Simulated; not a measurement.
A periodic model of amorphous Si36O74 on silicon (001): the first 64 atoms (Si64) started as the crystal, and the film has two interfaces. The film was packed at random, melted and quenched on the CHGNet potential while the crystal's atoms were held, annealed with the faces free, and all was then relaxed with DFT. O atoms were pushed apart under 1.9 Å during the dynamics, to hinder bonds among them. The hot cell started wider than the set density and was brought back towards it in steps. It is the lowest in DFT energy of 4 quenches. It is a model cell: composition and starting density were chosen by hand. No dispersion term was used. The lateral cell is the crystal's; c was relaxed. The relaxation (PBE, scalar-relativistic without spin-orbit coupling (plane waves to 420 eV, PAW)) ran on the zone centre alone; on a 2×2×1 Γ-centred mesh force components of up to 0.11 eV/Å and stress components of up to 1.4 GPa stay. An r2SCAN run seeded with moments on the relaxed geometry lost them. It is one small, fast-quenched sample.

```xyz
174
Lattice="10.9397 0.0000 0.0000 0.0000 10.9397 0.0000 0.0000 0.0000 24.8332" Properties=species:S:1:pos:R:3 pbc="T T T"
Si     0.2944    10.5730     0.5178
Si     2.3876     2.8499     0.0744
Si     0.9027     4.7785     0.1936
Si     2.4650     8.2319     0.1586
Si     5.8533    10.7518     0.4873
Si     8.1870     2.9081     0.1705
Si     5.8236     5.1564     0.3261
Si     8.0212     8.5416     0.1544
Si     1.5412     1.2557     1.6188
Si     4.1572     3.8775     1.4176
Si     1.5600     6.5858     1.6110
Si     4.1810     9.3914     1.4606
Si     7.1925     1.2654     1.6805
Si     9.8716     3.9998     1.3680
Si     6.9884     6.8198     1.4811
Si     9.6350     9.3861     1.6879
Si     0.1114     2.6088     2.9101
Si     2.9089    10.7758     2.8951
Si     0.0823     7.9289     2.9038
Si     2.9679     5.2643     2.9524
Si     5.6011     2.5793     2.8265
Si     8.4372    10.8168     3.1113
Si     5.5781     8.0723     2.9135
Si     8.4011     5.3676     2.7563
Si     1.5004     3.9422     4.2798
Si     4.2913     1.1969     4.2237
Si     1.4663     9.3856     4.1920
Si     4.3040     6.6379     4.3322
Si     6.9572     3.9993     4.1603
Si     9.7813     1.2850     4.4155
Si     6.9641     9.4159     4.3367
Si     9.6784     6.6225     4.2665
Si     0.2016    10.7490     5.6846
Si     2.8508     2.4804     5.5759
Si     0.1223     5.3291     5.6285
Si     2.8372     8.0308     5.5659
Si     5.6102    10.8370     5.6416
Si     8.3213     2.7055     5.6232
Si     5.6146     5.2262     5.7242
Si     8.3302     7.9406     5.6480
Si     1.6950     1.0450     7.0771
Si     4.0533     3.8454     7.0267
Si     1.4254     6.7501     6.9850
Si     4.2121     9.4018     6.8899
Si     6.9420     1.3310     6.9601
Si     9.7193     4.0272     7.0246
Si     7.0809     6.5156     7.0740
Si     9.7146     9.3546     6.9562
Si     0.1789     2.4731     8.1419
Si     3.0359    10.5840     8.5751
Si     0.1957     8.1713     8.4525
Si     2.5381     5.2196     8.3635
Si     5.3519     2.4030     8.3990
Si     8.2586    10.7237     8.1601
Si     5.4714     7.8636     8.0900
Si     8.4474     5.2893     8.6308
Si     1.1056     3.8570     9.7555
Si     4.7853     0.6201     9.8482
Si     1.6568     9.2704    10.0308
Si     4.2190     6.4319     9.3996
Si     5.6299     3.8403    10.2312
Si     9.5288     1.2981     9.3089
Si     6.6294    10.1381     9.7425
Si     9.6276     6.9873     9.7491
Si     5.2385     5.0518    17.3815
Si     7.0381     7.8225    14.4778
Si     4.1271     7.1642    14.3107
Si     2.5733     0.4755    17.7077
Si    10.6384     6.1642    17.7880
Si     4.7754     9.7473    18.9503
Si     8.9780     8.8431    22.0294
Si    10.5223     1.7221    14.3994
Si     8.1436     3.1850    12.9503
Si     4.3023     0.3059    12.2880
Si     2.4305     1.7762    22.5768
Si     2.5018     5.8870    16.4419
Si     4.8908     1.0193    15.4298
Si     7.0119     4.2509    19.9153
Si     8.7000     8.5001    17.0491
Si    10.6313     4.8388    11.5192
Si    10.6182    10.9047    11.8699
Si     0.1118    10.2226    16.2955
Si     7.8373     3.5558    10.4484
Si     4.9817     4.7877    22.3595
Si     3.1505     2.8883    11.9004
Si     8.2873     8.9667    11.7944
Si     3.1327     8.2975    11.6710
Si    10.6745     0.4910    22.5941
Si     8.8942     2.9233    21.7739
Si     0.1756     7.5464    20.3152
Si     6.9684    10.8696    20.8308
Si     5.2245     1.5681    22.7811
Si     9.6945     4.2561    19.2132
Si     1.3814     4.1023    14.0382
Si     6.1903     5.0415    14.6119
Si     8.2929     2.1857    19.2649
Si     6.0461     7.9876    18.0930
Si     2.1532     6.2451    22.5963
Si     1.6368     2.6860    19.7360
Si     8.3274     0.6356    16.4329
O      2.6830     3.8348    13.1249
O      7.6695     8.1350    18.2733
O      9.9003     1.0316    10.8917
O      7.2141    10.0913    11.2980
O      5.0786     8.1741    19.4426
O      8.4077     1.7510    17.6566
O      8.7341     8.2395    23.5397
O      5.8344     4.3396    16.0337
O      8.4555     2.7795    23.3710
O      3.5917     5.0184    17.3212
O      2.1631     2.9267    10.6214
O      1.3391     6.8111    21.3310
O      2.4994     1.8777    18.6716
O      5.4995     5.6802    23.6282
O      0.3844     3.5001    19.3158
O      8.5907     8.0307    10.4986
O      0.1115     0.7539    13.2209
O      0.7730     2.7606    14.7316
O      5.5976    10.7127    19.9529
O      7.5605     9.4758    21.4388
O     10.3734     0.4906    24.1968
O      3.8261     1.0441    22.1248
O      9.1659     2.5449    14.0060
O      5.4274     8.1704    14.4621
O      1.0524     5.3540    23.4633
O      9.8637     7.3747    17.0197
O      9.6506     9.6821    12.3189
O      7.5701     2.3272    11.7354
O      6.5317     1.0090    21.9947
O      1.0190     0.0927    17.4824
O     10.4683     6.3877    11.0802
O      3.0463     1.3560    12.4331
O      2.0989     2.7839    21.2522
O     10.4847     5.9921    19.4571
O      6.8572     9.6547    24.5917
O      6.1010     8.6190     9.4281
O      9.0158     4.2205    11.7923
O      6.0031     4.9139    21.1011
O      5.7282     6.6200    17.3118
O      3.9346     9.6787    12.0430
O      3.9541     7.1905    10.8291
O      9.4056    10.0042    17.2005
O      6.9724     3.9984     0.2116
O      3.2992     7.1283    15.7321
O      3.2870    10.3253    18.7081
O      5.8487     4.3182    18.6717
O      4.6293     3.4115    11.4784
O      8.4013     2.4953     9.3500
O      7.8463     8.5974    15.6561
O      0.2579     4.7728    13.0507
O     10.0564    10.0824    21.9805
O      9.8636     4.7262    17.5560
O      3.4358     0.6825    16.3287
O     10.1286     0.8552    15.7407
O      3.4313     5.2884    22.1064
O      5.5233     9.4566    17.4762
O      1.2792     6.3125    17.4120
O      8.0973     0.6423    19.9079
O      1.3601     0.5498    22.4323
O      9.6492     7.6352    21.2118
O      2.7643     7.4574    23.5564
O      0.9619    10.3616    11.0694
O      7.6772     8.1336    13.0307
O      3.0300     7.5834    13.1709
O      4.8081     5.6835    13.9891
O      4.9115     0.4106    13.8474
O      6.9267     3.9411    13.6793
O      5.2355     0.9372    24.2734
O      5.0690     3.1936    22.8075
O      5.4146     5.3976     9.8306
O      7.2777     6.2381    14.7724
O     10.1458     1.8108    21.7881
O      1.3298     9.4230    24.7027
O      1.8073     5.0484    15.2471
```

Neighbours within Si-Si 2.60 Å, Si-O 2.12 Å, O-O 1.58 Å count as bonded. Two cations that share two anions don't count as bonded, nor two that share one unless they lie closer than Si-Si 2.38 Å. Bonds from atoms of the crystal to atoms of the film: 26 Si-O, 6 Si-Si.

At PBE the highest filled and lowest empty level of the cell lie 0.64 eV apart on a 2×2×1 Γ-centred mesh and 0.68 eV at the zone centre alone. Single points at the zone centre follow on the same geometry (r2SCAN at 500 eV). Shares are charges in the atoms' smoothed Voronoi cells, summed over 1 Å slices within the crystal's planes.

Q: What gap do r2SCAN give at the zone centre, and where do the two edge levels lie?

A: 
```csv
functional,gap at the zone centre (eV),share of the highest filled level in the crystal's slices,share of the lowest empty level there
PBE,0.68,0.02,0.98
r2SCAN,0.82,0.01,0.98
```
At r2SCAN the highest filled level lies in the film or at its faces and the lowest empty one in the crystal. The valence edge of defect-free silica lies well below silicon's, so this filled level is a defect or interface level of the quenched sample, and the gap is neither silicon's band gap nor a measure of the band offset.
